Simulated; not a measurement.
The parent structure is PbI₂ in the CdI2 type structure (space group P-3m1, No. 164; a = 4.560 Å, c = 7.054 Å).

Modification: a hydrostatic pressure of 0.9 GPa.

Levels (PAW): r2SCAN+rVV10 (500 eV, spin-orbit coupling left out); HSE06+SOC (420 eV, with spin-orbit coupling).

The geometry is relaxed with r2SCAN+rVV10.

```
Property                Result
---------------------  -------
r2SCAN+rVV10 band gap  2.48 eV
```

Q: What does HSE06+SOC give at this geometry for the band gap?

A: The band gap shrinks by 0.57 eV, from 2.48 eV to 1.91 eV.

Single points use the geometry relaxed with r2SCAN+rVV10. Their cutoffs differ, which shifts pressures a little. The hybrid gap comes from the SCF mesh plus the semilocal run's edge points and a few special points and is an upper bound. Differences between runs with and without spin-orbit coupling are approximate. Spin-orbit coupling, missing from the scalar runs, can matter with I and Pb. Load acts through the strain it causes; cell and atoms are relaxed under it. Whether these cells are dynamically stable was not tested.
